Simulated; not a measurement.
## (MgTe)6/(CdSe)6 zinc blende (001) superlattice on MgTe (MgTe and CdSe held in this type, which need not be the stable form)

A (001) superlattice of 6 double layers of MgTe and 6 of CdSe (both in the zinc blende type), in-plane lattice that of MgTe; the cell holds Mg6Te6Cd6Se6; its two interfaces are unlike, and offsets are their mean (MgTe and CdSe held in this type, which need not be the stable form). Offsets are the edge of CdSe less that of MgTe.

Values marked by level come from PBE (plane waves to 420 eV, PAW); HSE06 (plane waves to 420 eV, PAW). Geometries and values that name no level are of the first. No spin–orbit coupling; with elements this heavy it can move edges by tenths of an eV. Its k-point mesh 5×5×1, Fermi–Dirac width 0.01 eV. HSE06 ran on meshes of its own (4×4×1, 4×4×3, 4×4×4); its edges and gaps are taken over the mesh and over extra points off it, mostly where PBE has its edges.

- period: 36.66 Å
- in-plane lattice vector: 4.603 Å
- strain of bulk CdSe held on this lattice, in plane and along the normal: +5.07 %, then -7.38 %
- PBE gap of the superlattice over the mesh and listed points off it: 0.85 eV
- HSE06 gap of the superlattice over the mesh and listed points off it: 1.63 eV
- valence offset, CdSe less MgTe (PBE): +0.29 eV
- conduction offset, CdSe less MgTe (PBE): -1.81 eV
- alignment (PBE): type I (straddling)
- valence offset, CdSe less MgTe (HSE06 edges on the PBE line-up): +0.27 eV
- conduction offset, CdSe less MgTe (HSE06 edges on the PBE line-up): -1.79 eV
- alignment (HSE06 edges on the PBE line-up): type I (straddling)
- valence offset with the HSE06 line-up: +0.21 eV
- conduction offset with the HSE06 line-up: -1.84 eV

```
CELL_PARAMETERS angstrom
      4.60327     0.00000     0.00000
      0.00000     4.60327     0.00000
      0.00000     0.00000    36.65555
ATOMIC_POSITIONS crystal
  Mg 0.00000 0.00000 0.99233
  Te 0.50000 0.00000 0.03639
  Mg 0.50000 0.50000 0.08055
  Te 0.00000 0.50000 0.12497
  Mg 0.00000 0.00000 0.16925
  Te 0.50000 0.00000 0.21366
  Mg 0.50000 0.50000 0.25798
  Te 0.00000 0.50000 0.30242
  Mg 0.00000 0.00000 0.34676
  Te 0.50000 0.00000 0.39117
  Mg 0.50000 0.50000 0.43549
  Te 0.00000 0.50000 0.47951
  Cd 0.00000 0.00000 0.52542
  Se 0.50000 0.00000 0.56502
  Cd 0.50000 0.50000 0.60422
  Se 0.00000 0.50000 0.64332
  Cd 0.00000 0.00000 0.68246
  Se 0.50000 0.00000 0.72165
  Cd 0.50000 0.50000 0.76073
  Se 0.00000 0.50000 0.79990
  Cd 0.00000 0.00000 0.83893
  Se 0.50000 0.00000 0.87811
  Cd 0.50000 0.50000 0.91724
  Se 0.00000 0.50000 0.95673
```
